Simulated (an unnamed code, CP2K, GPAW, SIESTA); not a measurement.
## One structure in several programs: ScCl₃ (R-3, 8 atoms in the cell)

Self-consistent single point.

```yaml
crystal:
  lattice:
    - [3.20436, 1.85004, 6.08369]
    - [-3.20436, 1.85004, 6.08369]
    - [0.00000, -3.70008, 6.08369]
  atoms:
    - { symbol: Sc, position: [0.33332, 0.33332, 0.33332] }
    - { symbol: Sc, position: [0.66668, 0.66668, 0.66668] }
    - { symbol: Cl, position: [0.71815, 0.43702, 0.07745] }
    - { symbol: Cl, position: [0.28185, 0.56298, 0.92255] }
    - { symbol: Cl, position: [0.07745, 0.71815, 0.43702] }
    - { symbol: Cl, position: [0.92255, 0.28185, 0.56298] }
    - { symbol: Cl, position: [0.43702, 0.07745, 0.71815] }
    - { symbol: Cl, position: [0.56298, 0.92255, 0.28185] }
```

Shared settings, as the unnamed code writes them: kpoints.mp_grid.grid = 4 4 4; scf.occupations.method = fermi_dirac; scf.occupations.width = 0.02 eV. Potentials and cutoffs stand in the table.

```csv
code,model,pressure (GPa),largest force (eV/Å),gap on the mesh (eV),cutoff
SIESTA,"LDA PW92, numerical atomic orbitals DZP, PseudoDojo LDA standard norm-conserving potentials (rewritten from UPF to PSML)",-4.00,0.316,3.435,grid 350 Ry
GPAW,"LDA (Perdew-Wang 92), GPAW PAW datasets LDA (gpaw-data 1.0.1)",-3.18,0.394,3.625,800 eV
unnamed code,"LDA (PW92), PAW files made with PBE",-3.13,0.388,3.627,default
CP2K,"LDA (Pade form), GPW, DZVP-MOLOPT-SR-GTH basis, GTH-PADE potentials (GTH_POTENTIALS)",-3.43,0.382,3.634,grid 600 Ry
```

Size of the force on each atom (eV/Å): Sizes of forces hide their directions.

| code | Sc1 | Sc2 | Cl3 | Cl4 | Cl5 | Cl6 | Cl7 | Cl8 |
|---|---|---|---|---|---|---|---|---|
| SIESTA | 0.006 | 0.006 | 0.316 | 0.316 | 0.316 | 0.316 | 0.316 | 0.316 |
| GPAW | 0.001 | 0.001 | 0.394 | 0.394 | 0.394 | 0.394 | 0.394 | 0.394 |
| unnamed code | 0.001 | 0.001 | 0.388 | 0.388 | 0.388 | 0.388 | 0.388 | 0.388 |
| CP2K | 0.003 | 0.003 | 0.382 | 0.382 | 0.382 | 0.382 | 0.382 | 0.382 |

Gaps are read on the mesh.

The spread over the programs that give each value: pressure within 0.87 GPa; largest force within 0.078 eV/Å; gap on the mesh within 0.199 eV.

SIESTA and CP2K use small atom-centred bases, whose incompleteness enters pressures, forces and empty levels differently from a plane-wave cutoff. The unnamed code's pressure is given at a fixed set of plane waves, as the other plane-wave codes print theirs. In the gap, SIESTA (by 0.190) lies more than 0.12 eV from the median of the plane-wave programs.

The starting cell comes from a database of computed structures (which also holds hypothetical and non-ambient phases and stackings), without a prior relaxation at this level.

Keys are those of the unnamed code.
